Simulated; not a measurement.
A self-consistent single point of ZrBr3 (P6_3/mcm, 8 atoms in the cell) with the unnamed code

Computed with LDA (PW92), PAW files made with PBE (plane waves; the unnamed code).

Input:

Unnamed-code input:
```yaml
crystal:
  lattice:
    - [6.989039, 0.000000, 0.000000]
    - [-3.494520, 6.052686, 0.000000]
    - [0.000000, 0.000000, 6.258152]
  atoms:
    - { symbol: Zr, position: [0.000000, 0.000000, 0.500000] }
    - { symbol: Zr, position: [0.000000, 0.000000, 0.000000] }
    - { symbol: Br, position: [0.682270, 0.000000, 0.750000] }
    - { symbol: Br, position: [0.317730, 0.000000, 0.250000] }
    - { symbol: Br, position: [0.682270, 0.682270, 0.250000] }
    - { symbol: Br, position: [0.317730, 0.317730, 0.750000] }
    - { symbol: Br, position: [0.000000, 0.682270, 0.750000] }
    - { symbol: Br, position: [0.000000, 0.317730, 0.250000] }
kpoints:
  mp_grid:
    grid: [4, 4, 4]
hamiltonian:
  xc: lda
  pseudopotentials:
    paw: { folder: ./paw }
    kind: paw
scf:
  occupations:
    method: methfessel_paxton
    width: 0.1
output:
  forces: true
  eigenvalues: true
  stress: true
```

Log, with long lists cut:

```
WARN basis.ecutwfc = 420 eV, the default
WARN dft: RAYON_NUM_THREADS=1 ignored (pool sized by the plan → 1); use --threads N
Pseudopotentials: kind: paw
Pseudopotential: Zr, paw, valence charge 12
Pseudopotential: Br, paw, valence charge 7
Crystal: 8 atoms, lattice volume = 264.735 Å³
Basis set: ecut = 420 eV, 5163 PW (Γ)
Bands: 41, of which v1, the nominal top of the filled ones, is band 33 counted from 1 (32 counted from 0)
Symmetry: 24 space group operations
Space group: P63/mcm (ITA 193), of the structure as read, at distance tolerance 6.4e-5 Å
k-points: 12 of 64
PAW frozen core: Zr, regenerated for the run's functional, and the local potential with it
PAW frozen core: Br, regenerated for the run's functional, and the local potential with it
Initial density: superposition of atomic densities (chi_scale 0.1, normalization cell, long waves kept (reshape's long-wave potential 0.07 eV rms))
Initial wavefunctions: pseudopotential atomic-orbital guess
Eigensolver: davidson
Functional: x = slater, c = lda
SCF iter   1: F=—  HF=-24342.128183 eV  |F-HF|=—  |Δ(HF+E_count)|=         —  Δρ=9.75e-2  dr2=1.10e2  ethr=3.10e-3  ⟨swp⟩=7.0  Hψ=1983  notcnv=0
all-band conjugate gradients solve this SCF's bands
preconditioner: auto → LDOS
SCF iter   2: F=—  HF=-24332.638606 eV  |F-HF|=—  |Δ(HF+E_count)|=    9.49e0  S|Δr|=    0.00e0  Δρ=6.16e-2  dr2=1.04e1  ethr=3.10e-3  ⟨swp⟩=3.9  Hψ=1322  notcnv=0  defer=24
SCF iter   3: F=—  HF=-24329.298537 eV  |F-HF|=—  |Δ(HF+E_count)|=    3.34e0  S|Δr|=    0.00e0  Δρ=2.09e-2  dr2=1.94e0  ethr=3.10e-3  ⟨swp⟩=3.7  Hψ=1118  notcnv=0  defer=8
SCF iter   4: F=—  HF=-24329.082143 eV  |F-HF|=—  |Δ(HF+E_count)|=   2.16e-1  S|Δr|=    0.00e0  Δρ=1.12e-2  dr2=9.34e-1  ethr=2.94e-3  ⟨swp⟩=2.8  Hψ=854  notcnv=0  defer=8
SCF iter   5: F=—  HF=-24328.935119 eV  |F-HF|=—  |Δ(HF+E_count)|=   1.47e-1  S|Δr|=    0.00e0  Δρ=5.28e-3  dr2=1.91e-1  ethr=1.42e-3  ⟨swp⟩=2.0  Hψ=669  notcnv=0  defer=8
SCF iter   6: F=—  HF=-24328.894352 eV  |F-HF|=—  |Δ(HF+E_count)|=   4.08e-2  S|Δr|=    0.00e0  Δρ=1.05e-3  dr2=6.54e-3  ethr=2.90e-4  ⟨swp⟩=2.2  Hψ=708  notcnv=0  defer=6
SCF iter   7: F=—  HF=-24328.893176 eV  |F-HF|=—  |Δ(HF+E_count)|=   1.18e-3  S|Δr|=    0.00e0  Δρ=1.29e-4  dr2=3.54e-5  ethr=9.91e-6  ⟨swp⟩=2.4  Hψ=871  notcnv=0  defer=6
SCF iter   8: F=—  HF=-24328.893192 eV  |F-HF|=—  |Δ(HF+E_count)|=   1.68e-5  S|Δr|=    0.00e0  Δρ=8.01e-5  dr2=3.00e-5  ethr=5.37e-8  ⟨swp⟩=2.1  Hψ=921  notcnv=0  defer=6
SCF iter   9: F=-24328.893185 eV  HF=-24328.893185 eV  |F-HF|=2.17e-8  |Δ(HF+E_count)|=   7.43e-6  S|Δr|=    0.00e0  Δρ=5.82e-6  dr2=8.56e-8  ethr=1.52e-10  ⟨swp⟩=8.5  Hψ=2935  notcnv=0
SCF 1 converged in 9 iterations: F = -24328.893185 eV  dr2 = 8.56e-8
SCF converged after 9 iterations
Stability not checked (fill_not_monotonic)
Free energy (F): -24328.893185 eV
Harris-Foulkes:  -24328.893185 eV  (|F-HF|=2.17e-8)
Internal energy: -24328.893703 eV  (E = F + TS)
E sigma→0 (E₀):  -24328.893314 eV
Entropy (-TS):   0.000518 eV (0.065 meV/atom)
Fermi energy:    5.326232 eV
Step filling:    the computed levels leave a gap of 0.0000 eV = 0.0 smearing widths
--- Per-component energies (eV) ---
  E_band       = -561.408296
  E_kinetic    = 1420.010628
  E_local      = -4124.823612  (includes V_loc(G=0)·N_el)
  E_nonlocal   = 476.097489
  E_hartree    = 1459.406899
  E_xc         = -1473.793969
  E_vxc        = -1019.805732  (∫ρ·V_xc dr)
  E_paw        = -19076.744774  (= ΣΔE_a)
  E_vpaw       = -231.700600  (= ΣTr[D̂ρ^β])
  E_aug_tail   = -0.000049  (compensation charges beyond the density's cutoff)
  E_ewald      = -3011.026183
  E_core_change = 1.979868  (= ΣΔE_core)
  E_smearing   = 0.000518  (= −TS)
  E_closure    = -0.000000  (closes the sum)
  Σ components = -24328.893185   (vs F -24328.893185, Δ=0.00e0)
--- Forces (eV/Å), atoms counted from 1 ---
  atom   1  Zr     0.00000000     0.00000000     0.00000000
  atom   2  Zr     0.00000000     0.00000000     0.00000000
  atom   3  Br     0.55707005     0.00000002     0.00000000
  atom   4  Br    -0.55707005    -0.00000002     0.00000000
  atom   5  Br     0.27853500     0.48243682     0.00000000
  atom   6  Br    -0.27853500    -0.48243682     0.00000000
  atom   7  Br    -0.27853504     0.48243680     0.00000000
  atom   8  Br     0.27853504    -0.48243680     0.00000000
  max |Σ_I F_I| component: 5.55e-17 eV/Å
--- Stress (GPa, compression-positive) ---
       -3.281161      -0.000000      -0.000000
        0.000000      -3.281161       0.000000
       -0.000000       0.000000      -4.003412
  P = ⅓ Tr σ = -3.5219 GPa (-35.219 kbar)
  The stress holds the Pulay correction. Without it, at fixed plane waves, as pw.x and ABINIT print it: P = -3.5371 GPa
--- Band table (eV; the first three rows and the last of 12) ---
  k-point 0: bands = ["-45.3238", "-45.2606", "-23.5991", "-23.5176", "-23.5176", "-23.4125", "-23.4125", "-22.9220", "-11.4634", "-11.0067", "-11.0067", "-10.8444", "-10.8444", "-10.8273", "-1.1241", "-0.8821", "-0.5515", "-0.5515", "0.4438", [...]
  k-point 1: bands = ["-45.3146", "-45.2699", "-23.5046", "-23.5024", "-23.5024", "-23.4281", "-23.4281", "-23.0262", "-11.3741", "-10.9821", "-10.9821", "-10.9254", "-10.8673", "-10.8673", "-0.8769", "-0.5785", "-0.4092", "-0.4092", "0.1872", [...]
  k-point 2: bands = ["-45.2923", "-45.2923", "-23.4655", "-23.4655", "-23.4655", "-23.4655", "-23.2702", "-23.2702", "-11.1541", "-11.1541", "-10.9239", "-10.9239", "-10.9239", "-10.9239", "-0.3188", "-0.3188", "-0.1051", "-0.1051", "-0.1051", [...]
  k-point 11: bands = ["-45.2923", "-45.2923", "-23.4655", "-23.4655", "-23.4655", "-23.4655", "-23.2702", "-23.2702", "-11.0681", "-11.0681", "-10.9753", "-10.9753", "-10.9602", "-10.9602", "-0.5690", "-0.5690", "-0.2426", "-0.2426", "-0.1493", [...]
```

The run converged in 9 iterations.

The starting cell comes from a database of computed structures (which also holds hypothetical and non-ambient phases and stackings), without a prior relaxation at this level. Its lattice was rescaled by a random factor within 2.5 % of one. With a pressure of about -4 GPa the cell is away from its equilibrium volume at this level. The unnamed code's pressure includes its estimate of the finite-basis (Pulay) stress.
